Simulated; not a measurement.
**TeO2: uniaxial strain ε_zz = +0.71 %**

Consider TeO$_{2}$ (space group P2_12_12_1, No. 19; a = 4.844 Å, b = 4.847 Å, c = 7.706 Å). Axes: x, y, z lie along a, b, c of the conventional cell.

The change: uniaxial strain ε_zz = +0.71 %, all other strain components held at zero; the atoms relax in the strained cell.

Level of theory: plane-wave PAW DFT at the r2SCAN level (unnamed code 500 eV), no spin-orbit coupling, earlier PAW set. k-mesh 6×6×4 (Γ-centred); smearing 0.05 eV (Fermi–Dirac).

```json
[
 {"quantity": "volume per atom", "base": "15.08 Å³", "changed": "15.18 Å³", "shift": "+0.107 Å³"},
 {"quantity": "space group", "base": "P2_12_12_1 (No. 19)", "changed": "P2_12_12_1 (No. 19)", "shift": "–"},
 {"quantity": "shortest interatomic distance", "base": "1.882 Å", "changed": "1.881 Å", "shift": "-0.001 Å"},
 {"quantity": "energy relative to the base (free energy F)", "base": "0 meV/atom", "changed": "+0.2 meV/atom", "shift": "+0.2 meV/atom"},
 {"quantity": "pressure (mean of the normal stresses, compression positive)", "base": "0.00 GPa", "changed": "-0.28 GPa", "shift": "-0.273 GPa"},
 {"quantity": "band gap", "base": "3.52 eV", "changed": "3.51 eV", "shift": "-0.01 eV"},
 {"quantity": "gap character", "base": "indirect, k = (1/3, 0, 0) in the run's primitive reciprocal basis → k = (0.167, 0.167, 0) in the run's primitive reciprocal basis", "changed": "indirect, k = (1/3, 0, 0) in the run's primitive reciprocal basis → k = (0.167, 0.167, 0) in the run's primitive reciprocal basis", "shift": "–"},
 {"quantity": "smallest direct gap", "base": "3.56 eV", "changed": "3.56 eV", "shift": "0.00 eV"},
 {"quantity": "width of the top valence band", "base": "0.78 eV", "changed": "0.78 eV", "shift": "0.00 eV"},
 {"quantity": "largest internal atomic displacement", "base": "–", "changed": "0.014 Å", "shift": "–"},
 {"quantity": "stress (xx, yy, zz, yz, xz, xy; compression positive)", "base": "–", "changed": "(-0.13, -0.13, -0.56, 0.00, 0.00, 0.00) GPa", "shift": "–"}
]
```

Spin-orbit coupling, missing from the scalar runs, can matter with Te. Whether these cells are dynamically stable was not tested.
